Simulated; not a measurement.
An input for CdS 2H (hh) (in a parent form that need not be the stable one):

Input:
```yaml
crystal:
  lattice:
    - [4.2002143, 0.0, 0.0]
    - [-2.1001071, 3.6374923, 0.0]
    - [0.0, 0.0, 6.8589212]
  atoms:
    - { symbol: Cd, position: [0.0, 0.0, 0.0] }
    - { symbol: S, position: [0.0, 0.0, 0.375] }
    - { symbol: Cd, position: [0.3333333, 0.6666667, 0.5] }
    - { symbol: S, position: [0.3333333, 0.6666667, 0.875] }
basis:
  ecutwfc: 420
  ecutrho_ratio: 4
  xc_grid: 2
kpoints:
  mp_grid: { grid: [9, 9, 5] }
hamiltonian:
  xc: pbe
  dispersion: none
  pseudopotentials: { kind: paw }
scf:
  n_extra_bands: 9
  occupations: { method: fermi_dirac, width: 0.01 }
output:
  forces: true
  stress: true
  eigenstates:
    kpoints:
      - [0, 0, 0]
      - [0.5, 0, 0]
      - [0.5, 0, 0.5]
    e_range: [-4.0, 6.0]
    localisation: true
relax:
  f_tol: 0.01
  max_steps: 60
  cell: { stress_tol: 0.03 }
```

Computed with PBE (plane waves to 420 eV, PAW). No spin–orbit coupling. Its k-point mesh 9×9×5, Fermi–Dirac width 0.01 eV.

Q: Write the closing report of this run, without the band table and long remarks, to eight decimals at most.

A: 
```
SCF converged after 6 iterations
Free energy (F): -18315.662462 eV
Harris-Foulkes:  -18315.662462 eV  (|F-HF|=7.28e-12)
Internal energy: -18315.662462 eV  (E = F + TS)
E sigma→0 (E₀):  -18315.662462 eV
Fermi energy:    6.806111 eV
--- Per-component energies (eV) ---
  E_band       = -1041.478207
  E_kinetic    = 1221.725327
  E_local      = -8177.004062  (includes V_loc(G=0)·N_el)
  E_nonlocal   = 124.439723
  E_hartree    = 3748.704109
  E_xc         = -546.800143
  E_vxc        = -616.868239  (∫ρ·V_xc dr)
  E_paw        = -9367.861504  (= ΣΔE_a)
  E_vpaw       = -1091.179272  (= ΣTr[D̂ρ^β])
  E_aug_tail   = 0.000030  (compensation charges beyond the density's cutoff)
  E_ewald      = -5318.865942
  E_smearing   = 0.000000  (= −TS)
  E_closure    = 0.000000  (closes the sum)
  Σ components = -18315.662462   (vs F -18315.662462, Δ=0.00e0)
--- Forces (eV/Å), atoms counted from 1 ---
  atom   1  Cd    0.00000000     0.00000000    -0.00413275
  atom   2  S      0.00000000     0.00000000     0.00413308
  atom   3  Cd     0.00000000    0.00000000    -0.00413275
  atom   4  S      0.00000000    0.00000000     0.00413308
  max |Σ_I F_I| component: 6.61e-7 eV/Å
--- Stress (GPa, compression-positive) ---
        0.000191       0.000000       0.000000
        0.000000       0.000191       0.000000
        0.000000       0.000000       0.021159
  P = ⅓ Tr σ = 0.0072 GPa (0.072 kbar)
--- Relaxed structure (3 steps of the walk, 3 accepted, 1 SCFs on fresh bases) ---
  F+E_penalty+E_count = -18315.66246166 eV   max|allowed force component| = 4.133e-3 eV/Å   (the final SCF, on the basis selected at the relaxed cell)
  cell:  # Å, volume = 104.1303 Å³
    - [4.19607044, -2.88390334e-8, 0.0]
    - [-2.09803519, 3.63390361, 0.0]
    - [0.0, 0.0, 6.82906118]
  atoms:
    - { symbol: Cd, position: [0.0, 0.0, -0.00070593] }
    - { symbol: S, position: [0.0, 0.0, 0.37570593] }
    - { symbol: Cd, position: [0.33333333, 0.66666667, 0.49929407] }
    - { symbol: S, position: [0.33333333, 0.66666667, 0.87570593] }
```

Cost: very roughly 19 core-seconds.
